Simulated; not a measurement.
Defect migration in MgS (Fm-3m): S vacancy, charge state +2. The step: one S atom jumps into the vacancy from a nearby S site; the atom moves 3.51 Å along (0.00, 0.47, 0.47) of the unit cell; the moving atom starts with neighbours 2 Mg at 2.57, 2 Mg at 2.62, 2 Mg at 2.68 Å and ends with 2 Mg at 2.57, 2 Mg at 2.62, 2 Mg at 2.68 Å. A PBE band (plane-wave PAW, the Γ point alone, 64 host sites, 22 SCF runs with any check of the saddle's order, static, no finite-size correction) gives a forward barrier of 1.55 eV. The saddle point's order was not checked, and it lies on a symmetry element of the cell, where a band can be held. The charge state is imposed; whether it is stable for some Fermi level was not computed. Forms of the defect that were not tried may lie lower.

Single points at the band's start and saddle point can refine it. Rough cost of one point, in units of the band's mean SCF on the same machine:

| Level | Cost of one point |
|---|---|
| PBE, a 2×2×2 k-point mesh shifted by half a step | about 9 |
| r2SCAN at 500 eV, the Γ point alone | about 3 |

### Question
Which of these move the barrier by more than 0.1 eV, and how far does each move it?

### Answer
PBE, a 2×2×2 k-point mesh shifted by half a step: +0.23 eV; r2SCAN at 500 eV, the Γ point alone: +0.15 eV. Each functional is compared with PBE at the same k-points.

The program is an electronic-structure code.
